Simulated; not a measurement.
The slab is Si(100) 2x1 dimer surface, one row of 4 dimers, 5 layers, bottom layer H-capped and fixed, every top atom capped by H; cell 7.7 x 15.3 Å; one H replaced by OH; 24 atoms held; the lower dihydride is canted and the layers over it are shifted sideways by a few tenths of an Å, alike in all states. Calculation: PBE-D3(BJ) (plane waves to 420 eV, PAW). Sampling: 2x1x1 k points. The slab states were run without spin polarisation. A thicker slab, a larger cell or a denser mesh can move such energies by a tenth of an eV or more. All energies are electronic energies at 0 K, without vibrations.

End point of the saddle search for this step (that it has no second negative curvature is not shown): HF replaces a surface OH group, which leaves as water. Atoms near the reaction:

```
atom    x (Å)   y (Å)  z (Å)
------  -----  ------  -----
Si(7)   4.713   6.363  6.395
H(31)   4.669   4.387  9.000
Si(32)  1.626   8.354  7.602
Si(34)  4.034   8.238  7.650
Si(38)  4.668  10.182  6.400
H(60)   1.044   8.347  8.991
O(63)   5.103   8.641  9.169
H(64)   6.064   8.556  9.022
F(a0)   3.623   6.968  9.269
H(a1)   4.640   7.765  9.607
```

Q: Which atoms move along the unstable mode, and how sharp is the barrier?

A: 
```tsv
atom	x	y	z (unit mode)
H(a1)	0.52	0.35	0.17
F(a0)	-0.16	0.17	-0.53
Si(34)	-0.20	-0.25	0.15
O(63)	0.14	0.06	0.17
```
The curvature along the mode is -3.6 eV/Å^2 (negative, as at any saddle; only the overall sign of the mode vector is arbitrary); the point lies 0.89 eV over the start, in which HF is already hydrogen-bonded to the surface OH (not free HF).
